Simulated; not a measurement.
Alloy series in Se

The parent structure is Se (space group P3_121, No. 152; a = 4.5057 Å, c = 4.9913 Å; made of chains).

The other end (x = 1) is Te (space group P3_121, No. 152; made of chains): 36.43 Å³/atom, gap 0.54 eV.

Te replaces a fraction x of Se; each row is one arrangement (x, atoms in the cell, starting space group or random), fully relaxed.

All numbers come from r2SCAN/PAW, no SOC.

Notes on the quantities. bowing parameter b of this ordering: Eg = [1−x] Eg[0] + x Eg[1] − b x [1−x]; gap character: in this cell's own zone, which can be folded.

```tsv
variant	bowing parameter b of this ordering	shortest interatomic distance	mixing energy	gap character
base	–	2.375 Å	–	–
x(Te) = 0.333, 6 atoms, C2 (arrangement A)	0.1 eV	2.385 Å	-9 meV/atom	indirect, Y₂ → C₂
x(Te) = 0.333, 6 atoms, P1	1.1 eV	2.398 Å	+10 meV/atom	indirect, Y → k = (0.286, -1/2, 0) in the run's primitive reciprocal basis
x(Te) = 0.5, 6 atoms, P1	0.2 eV	2.413 Å	-6 meV/atom	indirect, Y → k = (0.286, -1/2, 0) in the run's primitive reciprocal basis
x(Te) = 0.667, 6 atoms, P1	0.1 eV	2.596 Å	-3 meV/atom	direct at k = (0.286, -1/2, 0) in the run's primitive reciprocal basis
x(Te) = 0.667, 6 atoms, P2	1.4 eV	2.425 Å	+15 meV/atom	indirect, E → C₂–Y₂ (38 % along)
x(Te) = 0.833, 6 atoms, C2	0.1 eV	2.612 Å	-2 meV/atom	indirect, Γ–C (40 % along) → Γ–C (60 % along)
```

Each cell is one ordered arrangement of few atoms, which overstates ordering effects compared with a random alloy. Spin-orbit coupling, missing from the scalar runs, can matter with Te. No phonon test of stability was made. No dispersion term is included, though the crystal is made of layers, chains or molecules, so its spacings can come out too wide. k-point labels follow each cell's own Brillouin zone.
